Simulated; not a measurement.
The starting structures come from a database of crystals and need not be the phases stable at ambient conditions.

By PBEsol, the system below comes out a metal.

Given:

```xyz
2
Lattice="3.2239 0.0000 0.0000 0.0000 3.2239 0.0000 0.0000 0.0000 3.2239" Properties=species:S:1:pos:R:3 pbc="T T T"
Al     0.0000     0.0000     0.0000
Au     1.6120     1.6120     1.6120
```

Space group of this cell: Pm-3m, CsCl type. The cell is taken as given; by PBEsol its mean pressure is -5.0 GPa.

All values below come from PBEsol (plane waves, PAW).

The current runs along the normal of the first two printed vectors; no spin-orbit coupling. Scaled by the factor s: the length along the current (ions clamped). Meshes 18×18×18 and 28×28 across the current in all rows.

```tsv
s	mean pressure (GPa)	ballistic conductance per area (both spins) (× 10¹⁵ S/m²)
0.97	-1.6	0.86
1.00	-5.0	0.95
1.03	-7.7	?
```

Q: Take the slope of the ballistic conductance per area (both spins) against ln s from the two given rows, extrapolate to s = 1.03, and say what the run there gives.

A: Slope = (0.86 − 0.95) / ln 0.97 = 2.95 × 10¹⁵ S/m². The line gives 0.95 + (2.95) × ln 1.03 = 1.04 × 10¹⁵ S/m². The run gives 1.02 × 10¹⁵ S/m², 0.02 × 10¹⁵ S/m² under the line, 20 % of the predicted step.
